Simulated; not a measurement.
Subject: the surface energy of the Ga2O3(100) slab with 2 O sites empty, the mean of its two faces. Reaction: 4 Ga2O3 (C2/m) → cell A.

Cell A: a slab of Ga2O3 (C2/m) cut along (100), 20 atoms, rectangular cell of 3.08 × 5.88 Å (18.1 Å²), symmetry P2/m, 12.2 Å thick under 16 Å of vacuum, in-plane vectors held at the crystal's; planes from bottom to top: O | Ga | GaO2 × 2 | Ga | O2 | Ga | GaO2 × 2 | Ga | O; 2 O missing from the crystal's sites; spin state with PBE: run without spin, k-point mesh 10×5×1.
```yaml
crystal:
  lattice:
    - [3.08330, 0.00000, 0.00000]
    - [0.00000, 5.87761, 0.00000]
    - [0.00000, 0.00000, 28.01429]
  atoms:
    - { symbol: O, position: [0.00000, 0.06405, 0.28212] }
    - { symbol: Ga, position: [0.50000, 0.11761, 0.31198] }
    - { symbol: Ga, position: [0.00000, 0.61226, 0.35452] }
    - { symbol: O, position: [0.50000, 0.42021, 0.34054] }
    - { symbol: O, position: [0.50000, 0.84797, 0.35881] }
    - { symbol: O, position: [0.00000, 0.63708, 0.42497] }
    - { symbol: O, position: [0.00000, 0.10049, 0.42923] }
    - { symbol: Ga, position: [0.50000, 0.89479, 0.42925] }
    - { symbol: Ga, position: [0.00000, 0.37231, 0.46335] }
    - { symbol: O, position: [0.50000, 0.37967, 0.50036] }
    - { symbol: O, position: [0.50000, 0.86320, 0.49964] }
    - { symbol: Ga, position: [0.00000, 0.87057, 0.53665] }
    - { symbol: Ga, position: [0.50000, 0.34808, 0.57075] }
    - { symbol: O, position: [0.00000, 0.14239, 0.57077] }
    - { symbol: O, position: [0.00000, 0.60579, 0.57503] }
    - { symbol: O, position: [0.50000, 0.39490, 0.64119] }
    - { symbol: O, position: [0.50000, 0.82266, 0.65946] }
    - { symbol: Ga, position: [0.00000, 0.63061, 0.64548] }
    - { symbol: Ga, position: [0.50000, 0.12526, 0.68802] }
    - { symbol: O, position: [0.00000, 0.17882, 0.71788] }
```

Reference: Ga2O3 (C2/m), 10 atoms in the cell, a perfect crystal on lattice vectors that match the other cells', k-point mesh 10×5×5 on the run's own vectors.

Plane-wave PAW calculations with the program, its default PAW set, cutoff 420 eV, 500 eV for r2SCAN. The structures are at rest with PBE, within the held lattices; other levels are single points on them. HSE06 runs on coarser k-point meshes, mended by the PBE difference between the two meshes. Neutral cells; Fermi-Dirac smearing of at most 0.05 eV in the solids, energies taken to zero width. The lattices are those relaxed with PBE, so at other levels the solids can be strained, which adds to the spread. Larger cells are relaxed from a start prepared with the learned potential CHGNet till forces fall under 0.03 eV/Å, which some starts already meet. A dispersion term (D3(BJ), or D4 for r2SCAN) was computed beside these levels and is taken off wherever the name lacks it. Nuclei at rest; no vibrational terms. The structures are the rest points that the relaxations reached, not proven lowest. Values are for these cell sizes. Cell A has symmetry P2/m and got no random move, so less symmetric positions, which may lie lower, weren't tried.

Question: What value does PBE give?

Answer: 0.78 J/m², for 4 Ga2O3 (C2/m) → cell A.

Question: What do the other levels give, and how wide is the spread?

Answer: 
```tsv
Level	value (J/m²)	less PBE
r2SCAN	1.17	0.39
HSE06	1.01	0.23
```

The levels span 0.39 J/m², from PBE (0.78) to r2SCAN (1.17).
